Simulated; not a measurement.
**LiBr: biaxial strain +4.95 %, plane normal [111], relaxed out of plane**

Take LiBr in the rock salt structure (space group Fm-3m, No. 225; a = 5.511 Å) as the base. Axes: x, y, z lie along the cube axes.

Perturbation: biaxial strain +4.95 %, plane normal [111], relaxed out of plane (Cartesian); in-plane vectors clamped, the third vector and the atoms free.

Method: PBE (PAW, without spin-orbit coupling). Γ-centred 10×10×10 mesh, Fermi–Dirac width 0.05 eV.

The volume per atom goes up by 1.55 Å³ to 22.47 Å³ and the space group goes from Fm-3m (No. 225) to R-3m (No. 166). The shortest interatomic distance increases by 0.132 bohr to 5.339 bohr and the energy rises by 16 meV/atom. The pressure (mean of the normal stresses, compression positive) goes from zero to -1.53 GPa and the band gap falls by 0.565 eV to 4.34 eV. The gap character is direct at Γ and the electron mass becomes 0.37 mₑ out of plane, 0.34 mₑ in plane (at Γ) (base: 0.35 mₑ (at Γ)). The hole mass comes out as 0.36 mₑ out of plane, 2.9 mₑ in plane (at Γ) and the valence-band top at Γ (three highest levels, from the VBM) amounts to 0.00, -0.37, -0.37 eV. The valley order (the lowest conduction-band minima on the path, energy above the VBM, named in the base's zone) goes from Γ 4.91 eV; L along ⟨111⟩ 5.62 eV; X along ⟨100⟩ 6.23 eV to Γ 4.34 eV; L along [111] 5.08 eV; L along [1-11] 5.39 eV; X along [001] 5.82 eV and the out-of-plane strain comes out as -2.50 %. The ratio −ε⊥/ε∥ comes out as 0.51 and the mean in-plane stress (compression positive) comes out as -2.3 GPa.

Cost of the whole job for the changed cell (relaxation, final SCF and bands): around 14 core-seconds (rough).

Effective masses come from finite differences of ±0.01 Å⁻¹. Whether these cells are dynamically stable was not tested. k-point labels follow each cell's own Brillouin zone.
